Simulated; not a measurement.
The work function (top / bottom face where they differ) in a series of structures.

Cell A: a slab of Rh (fcc, Fm-3m) cut along (111), 33 atoms, hexagonal cell of 5.42 Å (25.4 Å²), symmetry P3m1 within 0.02 Å, 17.3 Å thick under 16 Å of vacuum, in-plane vectors held at the crystal's; planes from bottom to top: Rh4 × 8 | Cl; added, foreign or displaced atoms, above the top plane: Cl bound to 3 Rh at 2.44 Å; spin state with PBE: run without spin, k-point mesh 8×8×1.
```xyz
33
Lattice="5.4192 0.0000 0.0000 2.7096 4.6931 0.0000 0.0000 0.0000 33.2865" Properties=species:S:1:pos:R:3 pbc="T T T"
Rh     5.4195     1.5642     8.0439
Rh     2.7092     1.5642     8.0439
Rh     6.7739     3.9109     8.0427
Rh     4.0644     3.9113     8.0439
Rh     0.0000     0.0000    10.2100
Rh     2.7095     0.0000    10.2100
Rh     1.3548     2.3465    10.2100
Rh     4.0644     2.3466    10.2108
Rh     1.3548     0.7822    12.4113
Rh     4.0644     0.7822    12.4099
Rh     2.7096     3.1287    12.4099
Rh     5.4191     3.1287    12.4099
Rh     5.4180     1.5651    14.6313
Rh     2.7108     1.5651    14.6313
Rh     6.7739     3.9109    14.6316
Rh     4.0644     3.9096    14.6313
Rh    -0.0007    -0.0004    16.8496
Rh     2.7102    -0.0004    16.8496
Rh     1.3548     2.3473    16.8496
Rh     4.0644     2.3466    16.8424
Rh     1.3548     0.7822    19.0657
Rh     4.0644     0.7822    19.0651
Rh     2.7096     3.1287    19.0651
Rh     5.4191     3.1287    19.0651
Rh     5.4188     1.5646    21.2539
Rh     2.7099     1.5646    21.2539
Rh     6.7739     3.9109    21.3404
Rh     4.0644     3.9105    21.2539
Rh    -0.0211    -0.0122    23.4685
Rh     2.7307    -0.0122    23.4685
Rh     1.3548     2.3709    23.4685
Rh     4.0644     2.3466    23.4034
Cl     1.3548     0.7822    25.3263
```

Cell B: a slab of Rh (fcc, Fm-3m) cut along (111), 25 atoms, hexagonal cell of 4.69 Å (19.1 Å²), symmetry P31m within 0.02 Å, 17.3 Å thick under 16 Å of vacuum, in-plane vectors held at the crystal's; planes from bottom to top: Rh3 × 8 | Cl; added, foreign or displaced atoms, above the top plane: Cl bound to 3 Rh at 2.45 Å; spin state with PBE: run without spin, k-point mesh 11×11×1.
```
CELL_PARAMETERS angstrom
      4.69313     0.00000     0.00000
      2.34656     4.06437     0.00000
      0.00000     0.00000    33.28653
ATOMIC_POSITIONS crystal
  Rh 0.66672 0.33333 0.24178
  Rh 0.00000 0.99973 0.30698
  Rh 0.00000 0.33333 0.37283
  Rh 0.66639 0.33333 0.43964
  Rh 0.00000 0.99910 0.50614
  Rh 0.00000 0.33333 0.57201
  Rh 0.66439 0.33333 0.63901
  Rh 0.00000 0.99629 0.70422
  Rh 0.00000 0.66661 0.24178
  Rh 0.33360 0.33333 0.30698
  Rh 0.33333 0.66667 0.37299
  Rh 0.00000 0.66695 0.43964
  Rh 0.33423 0.33333 0.50614
  Rh 0.33333 0.66667 0.57300
  Rh 0.00000 0.66895 0.63901
  Rh 0.33705 0.33333 0.70422
  Rh 0.33328 0.00005 0.24178
  Rh 0.66640 0.66694 0.30698
  Rh 0.66667 0.00000 0.37299
  Rh 0.33361 0.99972 0.43964
  Rh 0.66577 0.66757 0.50614
  Rh 0.66667 0.00000 0.57300
  Rh 0.33561 0.99772 0.63901
  Rh 0.66295 0.67038 0.70422
  Cl 0.00000 0.33333 0.76061
```

Computed with an electronic-structure code (plane waves, PAW), the program's default PAW set, cutoff 420 eV, 500 eV for r2SCAN. The structures are at rest with PBE, within the held lattices; other levels are single points on them. Neutral cells; Fermi-Dirac smearing of at most 0.10 eV in the solids, energies taken to zero width. The lattices are those relaxed with PBE, so at other levels the solids can be strained, which adds to the spread. Larger cells are relaxed from a start prepared with the learned potential CHGNet, on a k-point mesh of 5×5×1 for A and 11×11×1 for B, till forces fall under 0.03 eV/Å, which some starts already meet. The structures are the rest points that the relaxations reached, not proven lowest. The d electrons get no Hubbard U. No correction for cell size. The runs are scalar-relativistic, without spin-orbit coupling. A dispersion term ran beside these levels; it doesn't touch the electrons. Vacuum level less Fermi level; the slabs are metallic.

Question: What does PBE give for the work function (top / bottom face where they differ) of each cell (eV)?

Answer: 
```json
[
 {"cell": "A", "PBE": "5.03 / 5.15"},
 {"cell": "B", "PBE": "5.05 / 5.14"}
]
```

With PBE the top face's value differs by no more than 0.02 eV between the cells.

Question: Does the picture change with the functional?

Answer: 
```
system       r2SCAN
------  -----------
A              5.14
B       5.20 / 5.13
```

With r2SCAN the top face's value of B exceeds that of A by 0.06 eV.

The program is a quantum-chemistry and plane-wave code.
